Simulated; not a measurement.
Base system: CsSnI$_{3}$ in the cubic perovskite structure (space group Pm-3m, No. 221; a = 6.2713 Å). Axes: x, y, z lie along the cube axes.

Level of theory: plane-wave PAW DFT at the PBE level (unnamed code 420 eV), without spin-orbit coupling.

For the base:

| Item | Value |
|---|---|
| Band gap | 0.45 eV |

Now apply this change: tensile biaxial strain of 1.00 % in the plane normal to [111], as in epitaxy on a mismatched substrate; the out-of-plane cell vector and the atoms relax.

How does this affect the band gap?

The band gap rises by 0.04 eV to 0.49 eV.

Spin-orbit coupling, missing from the scalar runs, can matter with I. Stability against distortions was not tested. Many cubic perovskites are stable only at high temperature; tilts and polar distortions were not tested.
